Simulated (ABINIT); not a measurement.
# ABINIT run on CsI (P1, 2 atoms in the cell): self-consistent single point

Method: PBE, PAW (JTH v2.0 PBE PAW) (plane waves; ABINIT 10.0.3).

This input was run:

```
# CsI, JTH v2.0 PBE PAW
pp_dirpath "./"
pseudos "Cs.GGA_PBE-JTH.xml, I.GGA_PBE-JTH.xml"
acell 8.8159692139 8.8159692139 8.8159692139
rprim
         1.0000000000    0.0000000000    0.0000000000
         0.0000000000    1.0000000000    0.0000000000
         0.0000000000    0.0000000000    1.0000000000
natom 2
ntypat 2
znucl 55 53
typat 1 2
xcart
         8.7968561926    8.7835881589    8.8133420550
         4.4270976282    4.4403656619    4.4106117658
ecut 21 Ha
pawecutdg 42 Ha
pawxcdev 0
ixc 11
occopt 3
tsmear 0.00183747
nband 13
kptopt 1
ngkpt 5 5 5
nshiftk 1
shiftk 0 0 0
nstep 80
tolvrs 1.0e-11
prtwf 0
prtden 0
prtvol 1
enunit 2
```

Output, abridged:

```
 Symmetries : space group P1 (#  1); Bravais aP (primitive triclinic)

 -outvars: echo values of preprocessed input variables --------
            acell      8.8159692139E+00  8.8159692139E+00  8.8159692139E+00 Bohr
             ecut      2.10000000E+01 Hartree
           enunit           2
              ixc          11
         kptrlatt        5    0    0      0    5    0      0    0    5
          kptrlen      4.40798461E+01
            natom           2
            nband          13
            ngfft          40      40      40
          ngfftdg          54      54      54
             nkpt          63
            nstep          80
             nsym           1
           ntypat           2
           occopt           3
        pawecutdg      4.20000000E+01 Hartree
         pawxcdev           0
          spgroup           1
           tolvrs      1.00000000E-11
           tsmear      1.83747000E-03 Hartree
            typat      1  2
           useylm           1
             xred      9.9783199999E-01  9.9632699999E-01  9.9970199999E-01
                       5.0216800000E-01  5.0367300000E-01  5.0029800000E-01
            znucl       55.00000   53.00000

== DATASET  1 ==================================================================

 Exchange-correlation functional for the present dataset will be:
  GGA: Perdew-Burke-Ernzerhof functional - ixc=11
 Citation for XC functional:
  J.P.Perdew, K.Burke, M.Ernzerhof, PRL 77, 3865 (1996)

 Real(R)+Recip(G) space primitive vectors, cartesian coordinates (Bohr,Bohr^-1):
 R(1)=  8.8159692  0.0000000  0.0000000  G(1)=  0.1134305  0.0000000  0.0000000
 R(2)=  0.0000000  8.8159692  0.0000000  G(2)=  0.0000000  0.1134305  0.0000000
 R(3)=  0.0000000  0.0000000  8.8159692  G(3)=  0.0000000  0.0000000  0.1134305
 Unit cell volume ucvol=  6.8518870E+02 bohr^3
 Angles (23,13,12)=  9.00000000E+01  9.00000000E+01  9.00000000E+01 degrees

 Coarse grid specifications (used for wave-functions):

 getcut: wavevector=  0.0000  0.0000  0.0000  ngfft=  40  40  40
         ecut(hartree)=     21.000   => boxcut(ratio)=   2.19946

 Fine grid specifications (used for densities):

 getcut: wavevector=  0.0000  0.0000  0.0000  ngfft=  54  54  54
         ecut(hartree)=     42.000   => boxcut(ratio)=   2.09959

   2.17409093E+03                                ecore*ucvol(ha*bohr**3)

 newkpt: prtvol=0 or 1, do not print more k-points.
_setup2: Arith. and geom. avg. npw (full set) are    3151.288    3151.258

--- !BeginCycle
solver: {iscf: 17, nstep: 80, nline: 4, wfoptalg: 10, }
tolerances: {tolvrs: 1.00E-11, }
...

     iter   Etot(hartree)      deltaE(h)  residm     nres2
 ETOT  1  -32.208459825620    -3.221E+01 2.181E-02 4.413E-01
 ETOT  2  -32.231529767932    -2.307E-02 1.745E-03 1.196E-01
 ETOT  3  -32.230512513201     1.017E-03 1.029E-03 3.430E-02
 ETOT  4  -32.230427886355     8.463E-05 8.204E-04 6.540E-03
 ETOT  5  -32.230452447863    -2.456E-05 2.957E-04 2.925E-04
 ETOT  6  -32.230459184931    -6.737E-06 2.900E-04 3.094E-05
 ETOT  7  -32.230459538898    -3.540E-07 2.571E-04 1.648E-06
 ETOT  8  -32.230459605083    -6.619E-08 1.046E-04 5.646E-08
 ETOT  9  -32.230459606729    -1.645E-09 9.264E-05 8.250E-09
 ETOT 10  -32.230459606822    -9.316E-11 5.182E-05 2.688E-10
 ETOT 11  -32.230459606826    -4.256E-12 5.389E-05 5.472E-11
 ETOT 12  -32.230459606826     2.132E-13 2.344E-05 9.702E-12

 At SCF step   12       nres2   =  9.70E-12 < tolvrs=  1.00E-11 =>converged.

 Cartesian components of stress tensor (hartree/bohr^3)
  sigma(1 1)=  2.45507913E-06  sigma(3 2)= -1.85098139E-08
  sigma(2 2)=  2.43953767E-06  sigma(3 1)= -1.09220144E-08
  sigma(3 3)=  2.44165733E-06  sigma(2 1)= -1.42327578E-07

 ----iterations are completed or convergence reached----

 reduced coordinates (array xred) for    2 atoms
       0.997831999995      0.996326999991      0.999701999992
       0.502167999999      0.503673000003      0.500298000003
 cartesian forces (eV/Angstrom) at end:
    1      0.00938510915506     0.01645655662125     0.00127060514873
    2     -0.00938510915506    -0.01645655662125    -0.00127060514873
 frms,max,avg= 1.0962253E-02 1.6456557E-02  -6.911E-04 -1.139E-03 -9.900E-05 e/A
 length scales=  8.815969213900  8.815969213900  8.815969213900 bohr
              =  4.665209979627  4.665209979627  4.665209979627 angstroms
 Fermi (or HOMO) energy (hartree) =  -0.04156   Average Vxc (hartree)=  -0.27914
 Eigenvalues (hartree) for nkpt=  63  k points:
 kpt#   1, nband= 13, wtk=  0.00800, kpt=  0.0000  0.0000  0.0000 (reduced coord)
  -0.85401   -0.48942   -0.36520   -0.36520   -0.36520   -0.10474   -0.10472   -0.10472
   0.03395    0.05551    0.05559    0.17927    0.17929
      occupation numbers for kpt#   1
   2.00000    2.00000    2.00000    2.00000    2.00000    2.00000    2.00000    2.00000
   0.00000    0.00000    0.00000    0.00000    0.00000
 prteigrs : prtvol=0 or 1, do not print more k-points.

 Fermi (or HOMO) energy (eV) =  -1.13091   Average Vxc (eV)=  -7.59587
 Eigenvalues (   eV  ) for nkpt=  63  k points:
 kpt#   1, nband= 13, wtk=  0.00800, kpt=  0.0000  0.0000  0.0000 (reduced coord)
 -23.23891  -13.31773   -9.93763   -9.93761   -9.93758   -2.85009   -2.84961   -2.84955
   0.92379    1.51059    1.51281    4.87826    4.87870
 prteigrs : prtvol=0 or 1, do not print more k-points.

--- !EnergyTerms
comment             : Components of total free energy in Hartree
kinetic             :  8.72970376458740E+00
hartree             :  4.32578333759591E+00
xc                  : -1.65521433877505E+01
Ewald energy        : -2.66489876155887E+01
psp_core            :  3.17298127080428E+00
local_psp           : -1.20714083130433E+01
spherical_terms     :  6.81361202588604E+00
internal            : -3.22304589175088E+01
'-kT*entropy'       :  1.25439546998137E-15
total_energy        : -3.22304589175088E+01
total_energy_eV     : -8.77035389588293E+02
...

-Cartesian components of stress tensor (GPa)         [Pressure= -7.1947E-02 GPa]
- sigma(1 1)=  7.22309097E-02  sigma(3 2)= -5.44577435E-04
- sigma(2 2)=  7.17736642E-02  sigma(3 1)= -3.21336705E-04
- sigma(3 3)=  7.18360267E-02  sigma(2 1)= -4.18742121E-03

 Calculation completed.
```

The run converged in 12 iterations.

The starting cell comes from a database of computed structures (which also holds hypothetical and non-ambient phases and stackings), without a prior relaxation at this level. Its atoms were displaced at random from the sites of space group no. 221.

Cost on one core of a shared machine: roughly 2 min.
